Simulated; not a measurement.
## BaTiO3: pressure series

Base system: BaTiO₃ (space group R3m, No. 160; a = 5.635 Å, c = 6.926 Å (hexagonal axes)).

Cell and atoms are relaxed at each pressure.

Computed with PBEsol, without spin-orbit coupling, earlier PAW set.

Two rows of this table had their results exchanged by mistake.

```tsv
pressure	volume per atom (Å³)	shortest distance (Å)	band gap
pressure −2 GPa	12.67	1.883	2.30 eV
pressure −1 GPa	12.81	1.878	2.38 eV
pressure 0.3 GPa	12.92	1.874	2.44 eV
pressure 0.7 GPa	12.63	1.885	2.28 eV
pressure 1.5 GPa	12.55	1.888	2.24 eV
pressure 3 GPa	12.41	1.894	2.17 eV
pressure 5 GPa	12.25	1.903	2.08 eV
pressure 7.5 GPa	12.07	1.918	1.99 eV
pressure 10 GPa	11.91	1.946	1.92 eV
```

Question: Which two?

Answer: The rows for pressure −2 GPa and pressure 0.3 GPa: the volume has to fall steadily with pressure, so 12.92 Å³ belongs to pressure −2 GPa and 12.67 Å³ to pressure 0.3 GPa.

Load acts through the strain it causes; cell and atoms are relaxed under it. No phonon test of stability was made. Competing high-pressure phases were not computed. All final runs are without spin polarisation. This is not the structure that BaTiO3 has at room temperature and ambient pressure.
